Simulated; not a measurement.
Start from SnSe₂ in the 2H-MoS2 type structure (space group P6_3/mmc, No. 194; a = 3.795 Å, c = 12.028 Å; a hypothetical phase, not in the database extracts checked; layered, stacked along the Cartesian z axis).

One thing is altered: the layers are restacked (one layer a cell, next layer not shifted, start P-6m2; a/√3 is a third of the long diagonal of a hexagonal layer's cell, and shifts in brackets are in units of the in-plane vectors) and relaxed.

Levels (PAW, earlier PAW set): r2SCAN+rVV10 (500 eV, no spin-orbit coupling); HSE06 (420 eV, no SOC).

The geometry is relaxed with r2SCAN+rVV10. In this relaxation neighbouring layers join through Se–Se bonds of 2.47 Å (a = 4.124 Å, c = 5.853 Å), so the gaps below are those of a bonded three-dimensional network, not of a stack of separate layers.

| Item | Result |
|---|---|
| r2SCAN+rVV10 band gap | 0.37 eV |

With HSE06 at the same geometry, the band gap rises by 0.171 eV (0.37 eV → 0.55 eV).

Single points use the geometry relaxed with r2SCAN+rVV10. HSE06 was sampled on its mesh, a few special points and the semilocal edge points, so its gap is an upper bound. Whether these cells are dynamically stable was not tested. The final runs are not spin-polarised.
